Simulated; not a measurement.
Ga on the Si site (Ga_Si) in beta Si3N4: one set of geometries, relaxed with PBE, evaluated (PAW, plane waves to 420 eV, 500 eV under r2SCAN) with PBE, r2SCAN.

Details: 84-site cell; 2×2×2 shifted k-points; start: the Si(1,4-fold) site; charged states image-corrected; finite-size errors of tenths of an eV; flagged in the runs: a doubtful potential alignment, a host whose relaxation on this sampling wasn't shown to rest, a strain field that reaches the edge of the cell.

```json
[
 {"quantity": "host gap (eV)", "PBE": "4.25", "r2SCAN": "4.90"},
 {"quantity": "ε(0/−1) above the VBM (eV)", "PBE": "0.12", "r2SCAN": "0.15"},
 {"quantity": "neutral formation energy against alpha gallium, silicon (eV)", "PBE": "3.57", "r2SCAN": "3.59"},
 {"quantity": "largest moment on one atom at charge 0 (μB)", "PBE": "0.11", "r2SCAN": "0.14"}
]
```

PBE narrows the gap by 0.65 eV against r2SCAN, the highest level run, and puts the (0/−1) level about 0.03 eV closer to the valence-band maximum.

The program is an electronic-structure code.
